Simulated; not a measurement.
A structure of (SnTe)6/(NaI)6 rock salt (001) superlattice on NaI off equilibrium:

```
CELL_PARAMETERS angstrom
      4.61741     0.00000     0.00000
      0.00000     4.61741     0.00000
      0.00000     0.00000    38.99466
ATOMIC_POSITIONS crystal
  Sn 0.00000 0.00000 0.00303
  Te 0.50000 0.50000 0.99968
  Sn 0.50000 0.50000 0.07969
  Te 0.00000 0.00000 0.08154
  Sn 0.00000 0.00000 0.16518
  Te 0.50000 0.50000 0.16376
  Sn 0.50000 0.50000 0.24488
  Te 0.00000 0.00000 0.24629
  Sn 0.00000 0.00000 0.33037
  Te 0.50000 0.50000 0.32852
  Sn 0.50000 0.50000 0.40703
  Te 0.00000 0.00000 0.41037
  Na 0.00000 0.00000 0.49481
  I  0.50000 0.50000 0.49661
  Na 0.50000 0.50000 0.58002
  I  0.00000 0.00000 0.57919
  Na 0.00000 0.00000 0.66298
  I  0.50000 0.50000 0.66336
  Na 0.50000 0.50000 0.74708
  I  0.00000 0.00000 0.74669
  Na 0.00000 0.00000 0.83004
  I  0.50000 0.50000 0.83086
  Na 0.50000 0.50000 0.91525
  I  0.00000 0.00000 0.91344
```

The numbers are results of PBE (plane waves to 420 eV, PAW), not measurements. Spin–orbit coupling is left out. Its k-point mesh 7×7×1, Fermi–Dirac width 0.01 eV.

Question: What forces act on the atoms (eV/Å, in the order given), and what is the pressure?

Answer: 
```json
[
 {"atom": "Sn1", "Fx": "0.000", "Fy": "0.000", "Fz": "0.006"},
 {"atom": "Te2", "Fx": "0.000", "Fy": "0.000", "Fz": "0.073"},
 {"atom": "Sn3", "Fx": "0.000", "Fy": "0.000", "Fz": "-0.073"},
 {"atom": "Te4", "Fx": "0.000", "Fy": "0.000", "Fz": "-0.037"},
 {"atom": "Sn5", "Fx": "0.000", "Fy": "0.000", "Fz": "0.100"},
 {"atom": "Te6", "Fx": "0.000", "Fy": "0.000", "Fz": "0.077"},
 {"atom": "Sn7", "Fx": "0.000", "Fy": "0.000", "Fz": "-0.100"},
 {"atom": "Te8", "Fx": "0.000", "Fy": "0.000", "Fz": "-0.077"},
 {"atom": "Sn9", "Fx": "0.000", "Fy": "0.000", "Fz": "0.073"},
 {"atom": "Te10", "Fx": "0.000", "Fy": "0.000", "Fz": "0.037"},
 {"atom": "Sn11", "Fx": "0.000", "Fy": "0.000", "Fz": "-0.006"},
 {"atom": "Te12", "Fx": "0.000", "Fy": "0.000", "Fz": "-0.073"},
 {"atom": "Na13", "Fx": "0.000", "Fy": "0.000", "Fz": "0.047"},
 {"atom": "I14", "Fx": "0.000", "Fy": "0.000", "Fz": "-0.023"},
 {"atom": "Na15", "Fx": "0.000", "Fy": "0.000", "Fz": "0.005"},
 {"atom": "I16", "Fx": "0.000", "Fy": "0.000", "Fz": "0.011"},
 {"atom": "Na17", "Fx": "0.000", "Fy": "0.000", "Fz": "-0.003"},
 {"atom": "I18", "Fx": "0.000", "Fy": "0.000", "Fz": "-0.003"},
 {"atom": "Na19", "Fx": "0.000", "Fy": "0.000", "Fz": "0.003"},
 {"atom": "I20", "Fx": "0.000", "Fy": "0.000", "Fz": "0.003"},
 {"atom": "Na21", "Fx": "0.000", "Fy": "0.000", "Fz": "-0.005"},
 {"atom": "I22", "Fx": "0.000", "Fy": "0.000", "Fz": "-0.011"},
 {"atom": "Na23", "Fx": "0.000", "Fy": "0.000", "Fz": "-0.047"},
 {"atom": "I24", "Fx": "0.000", "Fy": "0.000", "Fz": "0.023"}
]
```

Pressure: -0.62 GPa.
